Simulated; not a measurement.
How far PBE and r2SCAN part for CuI, x(Ag) = 0.25, 8 atoms, Amm2

Consider CuI in the zinc blende structure (space group F-43m, No. 216; a = 6.0793 Å).

(Cell as relaxed with PBE.)

Levels (PAW): PBE (420 eV, spin-orbit coupling left out); r2SCAN (500 eV, no spin-orbit coupling).

Each level relaxes its own structure.

```tsv
base	PBE	r2SCAN
volume per atom	28.09 Å³	27.31 Å³
lattice parameter a	6.079 Å	6.023 Å
band gap	1.10 eV	1.67 eV
```

One thing is altered: Ag replaces 25.0 % of the Cu, ordered in a cell of 8 atoms (starting symmetry Amm2) and fully relaxed.

| quantity | PBE | r2SCAN |
|---|---|---|
| shift of the gap caused by the change | -0.09 eV | … |
| mixing energy | +15 meV/atom | … |
| electron mass | 0.15 mₑ (at Γ) | … |

**Question.** Predict the r2SCAN column.

**Answer.** 
- shift of the gap caused by the change, r2SCAN: -0.14 eV
- mixing energy, r2SCAN: +16 meV/atom
- electron mass, r2SCAN: 0.18 mₑ (at Γ)

PBE's shift of the gap caused by the change lies 0.05 eV above r2SCAN's; PBE's mixing energy lies 1 meV/atom below r2SCAN's. Neither level is exact; r2SCAN is the comparison here, not a measurement.

Each cell is one ordered arrangement of few atoms, which overstates ordering effects compared with a random alloy. With I present, leaving out spin-orbit coupling can change the band edges. Masses are band curvatures over ±0.01 Å⁻¹ around the edge. Whether these cells are dynamically stable was not tested. The final runs are not spin-polarised.
